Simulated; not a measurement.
# What biaxial strain +2.50 %, plane normal [001], relaxed out of plane does to K

Consider K in the bcc (W type) structure (space group Im-3m, No. 229; a = 5.288 Å; relaxed with 0.1 eV smearing). Axes: x, y, z lie along the cube axes.

Perturbation: biaxial strain +2.50 %, plane normal [001], relaxed out of plane (Cartesian); in-plane vectors clamped, the third vector and the atoms free.

All numbers come from PBE, without spin-orbit coupling. Γ-centred 18×18×18 mesh, Fermi–Dirac width 0.1 eV.

| quantity | base | changed | shift |
|---|---|---|---|
| space group | Im-3m (No. 229) | I4/mmm (No. 139) | – |
| energy relative to the base (free energy F) | 0 meV/atom | +0.6 meV/atom | +0.6 meV/atom |
| pressure (mean of the normal stresses, compression positive) | 0.0 GPa | 0.0 GPa | 0.0 GPa |
| band gap | zero | zero | – |
| out-of-plane strain | – | -3.64 % | – |
| ratio −ε⊥/ε∥ | – | 1.46 | – |
| mean in-plane stress (compression positive) | – | -0.1 GPa | – |

Stability against distortions was not tested.
